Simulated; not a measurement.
Pressure series in ZnInGaO4

The reference is ZnInGaO4 (space group R3m, No. 160).

```
CELL_PARAMETERS angstrom
      1.67802     0.96880     8.70383
     -1.67802     0.96880     8.70383
      0.00000    -1.93761     8.70383
ATOMIC_POSITIONS crystal
  In 0.99692 0.99692 0.99692
  Ga 0.21295 0.21295 0.21295
  Zn 0.78120 0.78120 0.78120
  O  0.13648 0.13648 0.13648
  O  0.87896 0.87896 0.87896
  O  0.28877 0.28877 0.28877
  O  0.70473 0.70473 0.70473
```

Cell and atoms are relaxed at each pressure.

Method: PBE (PAW, without spin-orbit coupling).

| pressure (GPa) | volume per atom (Å³/atom) |
|---|---|
| 0 | 12.128 |
| 0.9 | 12.059 |
| 2.1 | 11.969 |
| 9 | 11.516 |
| 15 | ? |
| 22.5 | 10.834 |

Fit the third-order Birch–Murnaghan form P(V) = (3B₀/2)[(V₀/V)^(7/3) − (V₀/V)^(5/3)]·[1 + (3/4)(B₀′ − 4)((V₀/V)^(2/3) − 1)] (squares taken in P) to the rows shown and predict the withheld row.

Least squares on the printed values gives V₀ = 12.128 Å³/atom, B₀ = 155 GPa, B₀′ = 4.5; this predicts 11.186 Å³/atom, and the run gives 11.186 Å³/atom, in agreement.

Load acts through the strain it causes; cell and atoms are relaxed under it. Stability against distortions was not tested. No other phases were tried under pressure.
